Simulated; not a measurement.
For zinc-blende MgSe (model structure), rVV10 (plane waves, PAW) gives:

* **equilibrium lattice constant a**: 5.990 Å
* **formation enthalpy**: -1.269 eV/atom

What does r²SCAN-D4 (plane waves, PAW) give for the same quantities?


- lattice constant a: 5.926 Å (decreases by 1.1 %)
- formation enthalpy: -1.478 eV/atom (moves by -0.209 eV/atom)

Changes are worked out from the printed values.

Unless a cell is named, each level is at its own relaxed cell (rVV10 26.87, r²SCAN-D4 26.01 Å³/atom).

Caveats: a distance lies near a switch of the dispersion term, which can move the cell (r²SCAN-D4). The program's density-functional and Hartree–Fock values are scalar-relativistic unless marked +SOC, with PAW data made under PBE.

A model structure was made by putting elements into a prototype or built by hand; it is no filed structure, need not be a known phase, and can be a saddle point held by its symmetry.
